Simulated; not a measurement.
A one-dimensional Ce body, 2 atoms a period, stretched and compressed along its axis from its relaxed period of 3.885 Å, atoms relaxed at each length.

```
CELL_PARAMETERS angstrom
     13.50000     0.00000     0.00000
      0.00000    11.00000     0.00000
      0.00000     0.00000     3.88460
ATOMIC_POSITIONS crystal
  Ce 0.44015 0.50000 0.00000
  Ce 0.55985 0.50000 0.50000
```

Level of theory: PBE (plane waves to 420 eV, PAW). Mesh 1×1×58. Collinear spin, started with parallel moments, and moments remain. One-dimensional cell, images about 11 Å apart. A hypothetical model. Only distortions within the start's symmetry and period were free. Pairing along the axis, which can open a gap, is among the distortions not tried. No Hubbard term is applied. Fermi–Dirac width 0.02 eV. On relaxing, bonds broke or formed, so the name tells the start alone. Buckling under compression is shut out by symmetry and the short period. Energies are free energies at a Fermi–Dirac width of 0.02 eV, from the unstrained cell.

```
strain (%)  energy (meV a period)  axial force (nN)
----------  ---------------------  ----------------
-3.0                          +28             -0.77
-1.5                           +7             -0.38
0.0                             0             -0.01
+1.5                           +5             +0.23
+3.0                          +17             +0.47
```
